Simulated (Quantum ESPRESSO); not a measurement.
Quantum ESPRESSO run on Ba3TiO5 (I4/mcm, 18 atoms in the cell): self-consistent single point

Level of theory: PBEsol, GBRV 1.5 ultrasoft (PBESOL) pseudopotentials (plane waves; Quantum ESPRESSO).

This input was run:

```fortran
&CONTROL
 calculation = 'scf'
 prefix = 'scf'
 outdir = './work'
 pseudo_dir = './'
 tprnfor = .true.
 tstress = .true.
/
&SYSTEM
 ibrav = 7
 celldm(1) = 14.1832298243
 celldm(3) = 1.624365094021
 nat = 18
 ntyp = 3
 ecutwfc = 50
 ecutrho = 400
 occupations = 'fixed'
 nbnd = 78
/
&ELECTRONS
 conv_thr = 1.0d-10
/
ATOMIC_SPECIES
Ba   137.3270  ba_pbesol_v1.uspp.F.UPF
Ti    47.8670  ti_pbesol_v1.4.uspp.F.UPF
O     15.9990  o_pbesol_v1.2.uspp.F.UPF
ATOMIC_POSITIONS {crystal}
Ba    0.0000000000    0.2500000000    0.2500000000
Ba    0.0000000000    0.7500000000    0.7500000000
Ba   -0.8573800000    0.6786900000    0.1786900000
Ba   -0.1426200000    0.3213100000    0.8213100000
Ba   -0.5000000000    0.8213100000    0.6786900000
Ba   -0.5000000000    0.1786900000    0.3213100000
Ti   -0.5000000000    0.2500000000    0.7500000000
Ti   -0.5000000000    0.7500000000    0.2500000000
O    -0.7775400000    0.2959800000    0.7959800000
O    -0.2224600000    0.7040200000    0.2040200000
O    -0.5000000000    0.5184400000    0.2959800000
O    -0.5000000000    0.4815600000    0.7040200000
O    -0.2224600000    0.0184400000    0.5184400000
O    -0.7775400000    0.9815600000    0.4815600000
O    -0.5000000000    0.7959800000    0.0184400000
O    -0.5000000000    0.2040200000    0.9815600000
O     0.0000000000    0.0000000000    0.0000000000
O     0.0000000000    0.5000000000    0.5000000000
K_POINTS {automatic}
3 3 3  0 0 0
```

The program printed (abridged):

```
     G-vector sticks info
     --------------------
     sticks:   dense  smooth     PW     G-vecs:    dense   smooth      PW
     Sum        6107    3051    823               313125   110695   15695

     bravais-lattice index     =            7
     lattice parameter (alat)  =      14.1832  a.u.
     unit-cell volume          =    2317.2830 (a.u.)^3
     number of atoms/cell      =           18
     number of atomic types    =            3
     number of electrons       =       144.00
     number of Kohn-Sham states=           78
     kinetic-energy cutoff     =      50.0000  Ry
     charge density cutoff     =     400.0000  Ry
     scf convergence threshold =      1.0E-10
     mixing beta               =       0.7000
     number of iterations used =            8  plain     mixing
     Exchange-correlation= SLA  PW   PSX  PSC
                           (   1   4  10   8   0   0   0)

     crystal axes: (cart. coord. in units of alat)
               a(1) = (   0.500000  -0.500000   0.812183 )
               a(2) = (   0.500000   0.500000   0.812183 )
               a(3) = (  -0.500000  -0.500000   0.812183 )

     reciprocal axes: (cart. coord. in units 2 pi/alat)
               b(1) = (  1.000000 -1.000000  0.000000 )
               b(2) = (  0.000000  1.000000  0.615625 )
               b(3) = ( -1.000000  0.000000  0.615625 )

     ./ba_pbesol_v1.uspp.F.UPF
     Pseudo is Ultrasoft + core correction, Zval = 10.0
     Using radial grid of  907 points,  7 beta functions with:
     Q(r) pseudized with  6 coefficients,  rinner =    1.700   1.700   1.700
                                                       1.700   1.700   1.700
                                                       1.700

     ./ti_pbesol_v1.4.uspp.F.UPF
     Pseudo is Ultrasoft + core correction, Zval = 12.0
     Using radial grid of  851 points,  6 beta functions with:
   [... lines left out ...]
        14        O      tau(  14) = (  -0.1387700   0.6387700   0.5568161  )
        15        O      tau(  15) = (   0.1387700   0.6387700   0.2553664  )
        16        O      tau(  16) = (  -0.6387700  -0.1387700   0.5568161  )
        17        O      tau(  17) = (   0.0000000   0.0000000   0.0000000  )
        18        O      tau(  18) = (   0.0000000   0.0000000   0.8121825  )

     number of k points=     6
                       cart. coord. in units 2pi/alat
        k(    1) = (   0.0000000   0.0000000   0.0000000), wk =   0.0740741
        k(    2) = (  -0.3333333   0.0000000   0.2052084), wk =   0.5925926
        k(    3) = (  -0.3333333   0.3333333   0.4104168), wk =   0.5925926
        k(    4) = (   0.3333333   0.3333333  -0.0000000), wk =   0.2962963
        k(    5) = (   0.0000000   0.0000000   0.4104168), wk =   0.1481481
        k(    6) = (   0.6666667   0.0000000  -0.0000000), wk =   0.2962963

     Dense  grid:   313125 G-vectors     FFT dimensions: ( 100, 100, 100)

     Smooth grid:   110695 G-vectors     FFT dimensions: (  72,  72,  72)

     Initial potential from superposition of free atoms

     starting charge     141.9170, renormalised to     144.0000

     negative rho (up, down):  5.821E-01 0.000E+00
     Self-consistent Calculation

     iteration #  1     ecut=    50.00 Ry     beta= 0.70
     Davidson diagonalization with overlap
     ethr =  1.00E-02,  avg # of iterations =  2.0

     negative rho (up, down):  5.435E-01 0.000E+00

     total energy              =    -982.39708441 Ry
     estimated scf accuracy    <       3.36277463 Ry

     iteration #  2     ecut=    50.00 Ry     beta= 0.70
     Davidson diagonalization with overlap
     ethr =  2.34E-03,  avg # of iterations =  6.8

     negative rho (up, down):  5.308E-01 0.000E+00

     total energy              =    -982.16379722 Ry
     estimated scf accuracy    <       8.75153897 Ry

     iteration #  3     ecut=    50.00 Ry     beta= 0.70
     Davidson diagonalization with overlap
     ethr =  2.34E-03,  avg # of iterations =  3.8

     negative rho (up, down):  5.305E-01 0.000E+00

     total energy              =    -983.89291722 Ry
     estimated scf accuracy    <       0.67722844 Ry

   [... 11 blocks of this kind left out ...]

     iteration # 15     ecut=    50.00 Ry     beta= 0.70
     Davidson diagonalization with overlap
     ethr =  2.04E-13,  avg # of iterations =  4.0

     negative rho (up, down):  5.300E-01 0.000E+00

     total energy              =    -984.00349361 Ry
     estimated scf accuracy    <          1.0E-10 Ry

     iteration # 16     ecut=    50.00 Ry     beta= 0.70
     Davidson diagonalization with overlap
     ethr =  1.00E-13,  avg # of iterations =  2.0

     negative rho (up, down):  5.300E-01 0.000E+00
     End of self-consistent calculation

          k = 0.0000 0.0000 0.0000 ( 13865 PWs)   bands (ev):

   -47.9533 -47.9533 -24.4545 -24.4544 -24.4481 -24.4481 -24.4475 -24.4475
   -18.5611 -18.5467 -18.0500 -17.9158 -17.9158 -17.8906  -8.6471  -8.6097
    -8.4602  -8.4160  -8.4160  -8.3907  -8.3261  -8.3261  -7.1428  -6.6383
    -3.7889  -3.7889  -3.7493  -3.7493  -3.7432  -3.6824  -3.5065  -3.3756
    -3.3756  -3.3107  -3.1957  -3.1506  -3.1506  -3.0415  -2.7508  -2.7508
    -2.6561  -2.5856   4.4153   4.5166   4.8499   4.8922   4.9569   5.1345
     5.1345   5.2273   5.2273   5.2790   5.2819   5.3738   5.3819   5.4169
     5.4169   5.5059   5.5059   5.7845   6.2298   6.2712   6.2712   6.4543
     6.5118   6.5118   6.9712   7.0142   7.0142   7.7839   8.0212   8.0212
    10.9936  11.2032  11.2466  11.4383  11.4518  11.5080

          k =-0.3333 0.0000 0.2052 ( 13818 PWs)   bands (ev):

   -47.9533 -47.9533 -24.4545 -24.4544 -24.4480 -24.4479 -24.4477 -24.4476
   -18.5555 -18.5485 -18.0234 -17.9602 -17.9046 -17.8880  -8.7210  -8.7153
    -8.4403  -8.4091  -8.3487  -8.3436  -8.3080  -8.3040  -7.0160  -6.7661
    -3.7805  -3.7713  -3.7570  -3.7355  -3.6702  -3.6284  -3.5560  -3.4424
    -3.2781  -3.1926  -3.1902  -3.1488  -3.1229  -3.0769  -2.8107  -2.7804
    -2.7594  -2.6976   4.5193   4.6088   4.7642   4.8503   4.8980   4.9147
     5.0462   5.0817   5.2119   5.2324   5.2758   5.2862   5.3421   5.4278
     5.6765   5.7132   5.7517   5.8436   6.1260   6.1704   6.3180   6.3437
     6.4826   6.4978   7.1859   7.2594   7.2706   7.5693   7.7410   7.7475
    11.1497  11.3204  11.3261  11.3872  11.5016  11.5504

   [... 4 blocks of this kind left out ...]

     highest occupied, lowest unoccupied level (ev):     8.0229   10.7743

!    total energy              =    -984.00349361 Ry
     estimated scf accuracy    <          8.7E-12 Ry

     The total energy is the sum of the following terms:
     one-electron contribution =    -291.70760013 Ry
     hartree contribution      =     219.91943254 Ry
     xc contribution           =    -273.39359204 Ry
     ewald contribution        =    -638.82173398 Ry

   [... lines left out ...]
     atom    7 type  2   force =    -0.00000000    0.00000000    0.00000000
     atom    8 type  2   force =     0.00000000    0.00000000   -0.00000000
     atom    9 type  3   force =     0.01910813   -0.01910813    0.01530283
     atom   10 type  3   force =    -0.01910813    0.01910813   -0.01530283
     atom   11 type  3   force =     0.01910813    0.01910813    0.01530283
     atom   12 type  3   force =    -0.01910813   -0.01910813   -0.01530283
     atom   13 type  3   force =    -0.01910813    0.01910813    0.01530283
     atom   14 type  3   force =     0.01910813   -0.01910813   -0.01530283
     atom   15 type  3   force =    -0.01910813   -0.01910813    0.01530283
     atom   16 type  3   force =     0.01910813    0.01910813   -0.01530283
     atom   17 type  3   force =    -0.00000000    0.00000000   -0.00000000
     atom   18 type  3   force =    -0.00000000   -0.00000000    0.00000000

     Total force =     0.091285     Total SCF correction =     0.000001

     negative rho (up, down):  5.300E-01 0.000E+00
          total   stress  (Ry/bohr**3)                   (kbar)     P=      -78.83
  -0.00053106   0.00000000   0.00000000          -78.12        0.00        0.00
   0.00000000  -0.00053106  -0.00000000            0.00      -78.12       -0.00
   0.00000000   0.00000000  -0.00054549            0.00        0.00      -80.25

   JOB DONE.
```

The run converged in 16 iterations.

The starting cell comes from a database of computed structures (which also holds hypothetical and non-ambient phases and stackings), without a prior relaxation at this level. Its lattice was rescaled by a random factor within 2.5 % of one. With a pressure of about -8 GPa the cell is away from its equilibrium volume at this level.

Cost on one core of a shared machine: roughly 10 min.
